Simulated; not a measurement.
The parent structure is CsPbBr$_{3}$ in the cubic perovskite structure (space group Pm-3m, No. 221).

```
CELL_PARAMETERS angstrom
      6.00278     0.00000     0.00000
      0.00000     6.00278     0.00000
      0.00000     0.00000     6.00278
ATOMIC_POSITIONS crystal
  Cs 0.00000 0.00000 0.00000
  Pb 0.50000 0.50000 0.50000
  Br 0.00000 0.50000 0.50000
  Br 0.50000 0.50000 0.00000
  Br 0.50000 0.00000 0.50000
```

Cartesian axes are those of the cell as printed.

Computed with PBE (PAW, scalar-relativistic without spin-orbit coupling).

Before the change:

The pressure comes out as 0.00 GPa and the hole mass is 0.18 mₑ (at R). The band gap comes out as 1.78 eV.

The change: biaxial strain +2.32 %, plane normal [111], relaxed out of plane (Cartesian); in-plane vectors clamped, the third vector and the atoms free.

**Question.** Estimate the effect on the out-of-plane strain, pressure, hole mass and band gap.

**Answer.** The out-of-plane strain is -2.89 %; the pressure (mean of the normal stresses, compression positive) goes from zero to -0.30 GPa; the hole mass goes from 0.18 mₑ (at R) to 0.20 mₑ out of plane, 0.18 mₑ in plane (at R); the band gap decreases by 0.04 eV to 1.74 eV.

Spin-orbit coupling, missing from the scalar runs, can matter with Pb. Masses are band curvatures over ±0.01 Å⁻¹ around the edge. No phonon test of stability was made. Many cubic perovskites are stable only at high temperature; tilts and polar distortions were not tested. This is not the structure that CsPbBr3 has at room temperature and ambient pressure.
